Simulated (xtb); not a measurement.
xtb 6.7.1, GFN2-xTB: Mg(hfac)(nacnac)(NH3)2, 45 atoms. The geometry is a generated start, not checked to be a minimum at this level.

method: GFN2-xTB
--acc: 1 (default)
--etemp (K): 300 (default)
detailed input (--input): none: ANC optimiser, Lindh (1995) Hessian, microcycle=20, maxdispl=1.0, hlow=0.01 (default)
basis functions: 126
valence electrons: 144

The structure is relaxed from this start with --opt LEVEL for the levels crude, sloppy, loose, lax, normal, tight, vtight, extreme, once each. Up to the end of the extreme run atoms move by at most 0.51 Å along an axis.

Problem. Choose the cheapest level whose final energy lies within 5 meV of that of extreme.

Solution. lax: 13 cycles against 41, ending 1.5 meV above.

| level | cycles | energy above the extreme run (meV) | gradient norm (eV/Å) |
|---|---|---|---|
| crude | 1 | 19 | 0.20 |
| sloppy | 1 | 19 | 0.20 |
| loose | 1 | 19 | 0.20 |
| lax | 13 | 1.5 | 0.072 |
| normal | 17 | 0.62 | 0.038 |
| tight | 24 | 0.13 | 0.014 |
| vtight | 33 | 0.019 | 0.0036 |
| extreme | 41 | — | 0.0019 |
